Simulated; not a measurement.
The reference is BaF₂ (space group P6_3/mmc, No. 194; a cell from a computed database, its experimental status unchecked).

```
CELL_PARAMETERS angstrom
      4.35767     0.00000     0.00000
     -2.17884     3.77385     0.00000
      0.00000     0.00000     5.99599
ATOMIC_POSITIONS crystal
  Ba 0.33333 0.66667 0.25000
  Ba 0.66667 0.33333 0.75000
  F  0.00000 0.00000 0.50000
  F  0.00000 0.00000 0.00000
  F  0.66667 0.33333 0.25000
  F  0.33333 0.66667 0.75000
```

Cartesian axes are those of the cell as printed.

Levels (PAW): PBEsol (420 eV, without spin-orbit coupling); HSE06 (420 eV, scalar-relativistic without spin-orbit coupling).

Its gap is 5.98 eV with PBEsol and 8.12 eV with HSE06.

Now apply this change: the symmetric strain tensor [-0.0036 0.0069 0.0123; 0.0069 -0.0023 0.0039; 0.0123 0.0039 0.0020]; the atoms relax in the strained cell.

With PBEsol the gap becomes 6.04 eV.

Task: If the HSE06 correction stayed the same, what would the HSE06 gap be, and what does the HSE06 run give?

Result: A rigid correction of +2.14 eV gives 8.18 eV. The HSE06 run gives 8.18 eV, so the two effects roughly add.

Single points use the geometry relaxed with PBEsol. HSE06 was sampled on its mesh, a few special points and the semilocal edge points, so its gap is an upper bound. Whether these cells are dynamically stable was not tested.
